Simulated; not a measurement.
Input:

```
CELL_PARAMETERS angstrom
      5.59581    -0.18441    -0.18441
     -0.18441     5.59581    -0.18441
     -0.18441    -0.18441     5.59581
ATOMIC_POSITIONS crystal
  Cs 0.00000 0.00000 0.00000
  Pb 0.50000 0.50000 0.50000
  Cl 0.00000 0.50000 0.50000
  Cl 0.50000 0.00000 0.50000
  Cl 0.50000 0.50000 0.00000
```

Method: PBEsol with spin-orbit coupling, rigid bands (plane waves, PAW). Condition of this run: uniaxial stress along [111] of 1 GPa (compression positive) (the target of the relaxation). Geometry: cell and atoms relaxed with PBEsol, then loaded as said.

Predict the hole conductivity mass (n e² τ/σ) at 300 K, with σ averaged over directions.

0.139 mₑ.

Predict the electron conductivity mass (n e² τ/σ) at 300 K, with σ averaged over directions.

0.159 mₑ.

And the band gap?

0.55 eV at this level; semilocal functionals usually fall short of the measured gap.

Rigid bands, one relaxation time for all states, no polarons. The cell is the cubic perovskite under load, without the octahedral tilts of the low-temperature phases. Under this load the masses along [111] and across it differ, the holes' more than the electrons'.
